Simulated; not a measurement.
By hand: formation energy of Mg3PbO (anti-perovskite, Pm-3m) from the elements

Consider the formation energy of Mg3PbO (anti-perovskite, Pm-3m) from the elements. Reaction: Pb (fcc) + 3 Mg (hcp) + 1/2 O2 (gas) → Mg3PbO (anti-perovskite). The sign is products less reactants. The value is per atom of the solid.

Mg3PbO (anti-perovskite, Pm-3m), 5 atoms in the cell; this is a structure built by hand that this text hasn't matched to a measured one. Conventional cell: a = b = c = 4.3655 Å, α = β = γ = 90.00°.

Setting: static, neutral cells (PAW) whose structures rest at the PBE+D3(BJ) level. The program runs with its default PAW set. Other levels take these structures. The lattices are those relaxed with PBE+D3(BJ), so at other levels the solids can be strained, which adds to the spread. The runs are scalar-relativistic, without spin-orbit coupling.

Total energies of the cells in eV, at zero smearing width. They compare only within one column; the weights balance every element.

| cell | atoms | weight | PBE+D3(BJ) | PBEsol |
|---|---|---|---|---|
| Mg3PbO (anti-perovskite) | 5 | +2 | -18249.16259 | -18054.39994 |
| Pb (fcc) | 1 | −2 | -11906.81309 | -11754.94391 |
| Mg (hcp) | 2 | −3 | -3848.18914 | -3824.09632 |
| O2 (gas) | 2 | −1 | -1129.94420 | -1116.56354 |

PBE+D3(BJ): 2 × (-18249.16259) − 2 × (-11906.81309) − 3 × (-3848.18914) − (-1129.94420) = -10.187 eV; dividing by 10 atoms gives -1.02 eV/atom.

PBEsol: 2 × (-18054.39994) − 2 × (-11754.94391) − 3 × (-3824.09632) − (-1116.56354) = -10.060 eV; dividing by 10 atoms gives -1.01 eV/atom.

What follows from the PBE+D3(BJ) value: A formula unit of Mg3PbO has 5 atoms, so it forms with -1.0187 × 5 = -5.093 eV, or -491.4 kJ/mol at 96.485 kJ/mol per eV.
